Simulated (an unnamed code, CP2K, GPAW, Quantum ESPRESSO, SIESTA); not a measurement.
One structure in several programs: Sr (P6_3/mmc, 2 atoms in the cell)

Relaxation of cell and atoms.

```yaml
crystal:
  lattice:
    - [4.25862, 0.00000, 0.00000]
    - [-2.12931, 3.68807, 0.00000]
    - [0.00000, 0.00000, 6.97482]
  atoms:
    - { symbol: Sr, position: [0.33333, 0.66667, 0.25000] }
    - { symbol: Sr, position: [0.66667, 0.33333, 0.75000] }
```

Shared settings, as the unnamed code writes them: kpoints.mp_grid.grid = 12 12 7; scf.occupations.method = gaussian; scf.occupations.width = 0.272 eV. Potentials and cutoffs stand in the table.

```
code                                                                                                                                      model  final volume (Å³/atom)       cutoff
----------------  -----------------------------------------------------------------------------------------------------------------------------  ----------------------  -----------
unnamed                                                                                                         PBEsol, PAW files made with PBE                   52.33      default
Quantum ESPRESSO                                                                           PBEsol, GBRV 1.5 ultrasoft (PBESOL) pseudopotentials                   52.37        40 Ry
SIESTA            GGA PBEsol, numerical atomic orbitals DZP, PseudoDojo PBEsol standard norm-conserving potentials (rewritten from UPF to PSML)                   66.03  grid 350 Ry
CP2K                                                                 PBEsol, GPW, DZVP-MOLOPT-SR-GTH basis, GTH-PBE potentials (GTH_POTENTIALS)                   54.45  grid 500 Ry
GPAW                                                                                      PBEsol, GPAW PAW datasets PBEsol (made by gpaw-setup)                   52.50       550 eV
```

The spread over the programs that give each value: final volume within 13.70 Å³/atom. Most of it comes from SIESTA alone, whose basis has only 18 orbitals for the two atoms. Its 66.03 Å³/atom is far out of line with the other four and shouldn't be taken as the PBEsol volume of Sr.

SIESTA and CP2K use small atom-centred bases, whose incompleteness enters pressures, forces and empty levels differently from a plane-wave cutoff. The programs treat the finite-basis stress differently while the cell relaxes: the unnamed code adds an estimate of it.

The starting cell comes from a database of computed structures (which also holds hypothetical and non-ambient phases and stackings), without a prior relaxation at this level. Its lattice was rescaled by a random factor within 2.5 % of one.

Keys are those of the unnamed code.
